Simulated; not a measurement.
The reference is Nb in the bcc (W type) structure (space group Im-3m, No. 229; relaxed with 0.1 eV smearing).

```yaml
crystal:
  lattice:
    - [-1.65574, 1.65574, 1.65574]
    - [1.65574, -1.65574, 1.65574]
    - [1.65574, 1.65574, -1.65574]
  atoms:
    - { symbol: Nb, position: [0.00000, 0.00000, 0.00000] }
```

Cartesian axes are those of the cell as printed.

Method: PBE/PAW, without spin-orbit coupling.

Base values:

```
Item                             Value
-----------------------------  -------
Shortest interatomic distance  2.868 Å
```

The change: uniaxial strain ε_zz = −2.00 %, all other strain components held at zero, atoms relaxed at fixed cell.

**Question.** Estimate the effect on the shortest interatomic distance.

**Answer.** The shortest interatomic distance falls by 0.019 Å (2.868 Å → 2.849 Å).

**Question.** Estimate the effect on the energy relative to the base.

**Answer.** The energy increases by 5.7 meV/atom.

**Question.** What does the calculation give for the stress after the change?

**Answer.** The stress (xx, yy, zz, yz, xz, xy; compression positive) is (2.8, 2.8, 5.1, 0.0, 0.0, 0.0) GPa.

Stability against distortions was not tested. The final runs are not spin-polarised.
